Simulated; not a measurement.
Response to strain in C

Consider C (space group Fmmm, No. 69; a = 2.456 Å, b = 4.251 Å, c = 6.753 Å; layered, stacked along the Cartesian z axis). Axes: x, y, z lie along a, b, c of the conventional cell.

Strains are applied to the cell and any free atomic positions relax; under stress the whole cell relaxes.

Computed with r2SCAN+rVV10, PAW, 500 eV (no spin-orbit coupling).

Notes on the quantities. energy relative to the base: free energy F; pressure: mean of the normal stresses, compression positive.

| variant | energy relative to the base | space group | volume per atom | pressure |
|---|---|---|---|---|
| base | 0 meV/atom | Fmmm (No. 69) | 8.81 Å³ | 0.0 GPa |
| isotropic strain +0.46 % | +1.5 meV/atom | Fmmm (No. 69) | 8.94 Å³ | -3.9 GPa |
| isotropic strain +1.33 % | +12 meV/atom | Fmmm (No. 69) | 9.17 Å³ | -10.6 GPa |
| uniaxial strain ε_zz = −5.20 % | +3.7 meV/atom | Fmmm (No. 69) | 8.36 Å³ | 0.8 GPa |
| uniaxial stress, 0.5 GPa tension along x | 0.0 meV/atom | Fmmm (No. 69) | 8.82 Å³ | – |
| tensor shear ε_yz = −3.95 % | -0.4 meV/atom | C2/m (No. 12) | 8.80 Å³ | -0.3 GPa |

A case with no gap was solved on a k-mesh chosen for an insulator, which is coarse for it. The base is a stack of graphene-like layers whose symmetry holds them at a saddle point for sliding, not at a minimum: the yz shear slides each layer the same way over the one below, towards the ABC stacking of rhombohedral graphite, and so lowers the energy. Stability against other distortions was not tested. The base started in Cmme and relaxed to Fmmm at this level. This is not the structure that C has at room temperature and ambient pressure.
